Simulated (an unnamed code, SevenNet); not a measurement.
For CsCl-type PdIn, the machine-learned potential SevenNet-0 (trained on PBE and PBE+U data) gives:

```
Item                              Result
------------------------------  --------
equilibrium lattice constant a   3.309 Å
elastic constant C11             120 GPa
elastic constant C44            24.2 GPa
Voigt–Reuss–Hill shear modulus  10.5 GPa
```

Question: What does HSE06 in the unnamed code (plane waves, PAW) give for the same quantities?

Answer: 
- lattice constant a: 3.270 Å (decreases by 1.2 %)
- elastic constant C11: 131 GPa (rises by 9.2 %)
- elastic constant C44: 41.2 GPa (rises by 70 %)
- Voigt–Reuss–Hill shear modulus: 15.2 GPa (rises by 45 %)

Changes are worked out from the printed values.

Unless a cell is named, each level is at its own relaxed cell (SevenNet-0 18.11, HSE06 17.48 Å³/atom).

The crystal itself was run without spin with HSE06; a magnetic state was not tried in these runs.

Caveats: hybrids on metals are sensitive to the k mesh (HSE06). The unnamed code's density-functional and Hartree–Fock values are scalar-relativistic unless marked +SOC, with PAW data made under PBE.

The unnamed code is an electronic-structure program.
